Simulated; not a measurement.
Al on the 1x1 (111) surface of rock-salt TiN (cut with top plane Ti), one in a 2x1 cell, energies for each (15.6 Å²). Energies are against an atom of fcc Al, without zero-point or thermal terms; each row is named by its start.

Host crystal: rock-salt TiN, a metal or without a clear band gap (PBE).

Method: PBE (plane waves to 420 eV, PAW).

Set-up: 15 atoms, 7.2 Å thick at the start under the adsorbate (thin: gaps and levels are the slab's own); mesh 5x10x1; 0.1 eV smearing; dipole correction on; 6 atoms held, the rest relaxed; each run with such symmetry as its start has; no spin, no spin-orbit, no U, no dispersion correction.

A negative adsorption energy means that the adsorbate is more stable on the surface than in its reference. Starts that drift may end in the same place. Heights count from the host atoms within 0.3 Å of the top one.

| starting site | E_ads (eV) | height (Å) | nearest host atom (Å) | bonded to | Δ work function (eV) | lateral drift (Å) |
|---|---|---|---|---|---|---|
| top Ti | 0.11 | 2.52 | Ti 2.59 | Ti | -0.15 | 0.0 |
| over N at depth 1.1 Å | -0.58 | 2.18 | Ti 2.68 | 2 Ti | -0.42 | 0.9 |
| hollow Ti-Ti-Ti over Ti at depth 2.3 Å | -0.58 | 2.18 | Ti 2.67 | 2 Ti | -0.42 | 0.8 |
| bridge Ti-Ti (span 3.0 Å) | -0.58 | 2.18 | Ti 2.68 | 2 Ti | -0.41 | 0.1 |
